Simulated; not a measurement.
The reference is MgSe in the rock salt structure (space group Fm-3m, No. 225; a = 5.472 Å). Axes: x, y, z lie along the cube axes.

Computed with Kohn–Sham DFT with the r2SCAN functional, run with PAW and 500 eV plane waves, no SOC.

Base values:

- Valence-band top at Γ = 0.00, 0.00, 0.00 eV

It is then changed as follows: a pure shear with ε_xy = ε_yx = 0.0086; the atoms relax in the strained cell.

Question: Estimate the effect on the stress, valence-band top at Γ and energy relative to the base.

Answer: The stress (xx, yy, zz, yz, xz, xy; compression positive) is (0.00, 0.00, -0.02, 0.00, 0.00, -0.83) GPa; the valence-band top at Γ (three highest levels, from the VBM) becomes 0.00, -0.09, -0.17 eV (base: 0.00, 0.00, 0.00 eV); the energy grows by 0.9 meV/atom.

The levels and masses belong to the bands next to the band gap. Whether these cells are dynamically stable was not tested.
